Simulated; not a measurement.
Antifluorite Na₂O was calculated with PBE0-D3(BJ) (PAW).

Run with plane-wave cutoff 460 eV, 8×8×8 k mesh, Fermi–Dirac smearing 0.01 eV, scalar-relativistic PAW data made under PBE.

Equation-of-state points:

| V (Å³/atom) | E − E_lowest (meV/atom) | P (GPa) |
|---|---|---|
| 12.454 | 6.65 | 3.40 |
| 12.847 | 1.01 | 1.26 |
| 13.110 | 0.00 | 0.00 |
| 13.437 | 1.44 | -1.38 |
| 13.765 | 5.53 | -2.59 |

Question: Estimate the bulk modulus from the pressures at 12.847 and 13.437 Å³/atom, and compare it with a fit to all energies.

Answer: B = −V dP/dV. Between V = 12.847 and 13.437 Å³/atom, dP/dV = (-1.38 − (1.26))/(13.437 − 12.847) = -4.47 GPa per Å³/atom; at the midpoint 13.142 Å³/atom this gives B ≈ 58.8 GPa. The third-order Birch–Murnaghan fit gives V0 = 13.111 Å³/atom, B0 = 59.1 GPa, B′ = 4.3, which lies within 1 % of that estimate.

Measured, for comparison: equilibrium volume per atom 14.25 Å³/atom (room temperature, not corrected to a static lattice; as tabulated in Shukla et al. (1998), arXiv:cond-mat/9803380). Computed (rounded) less measured: equilibrium volume per atom -8.0 %.

Computed values are for the static lattice.
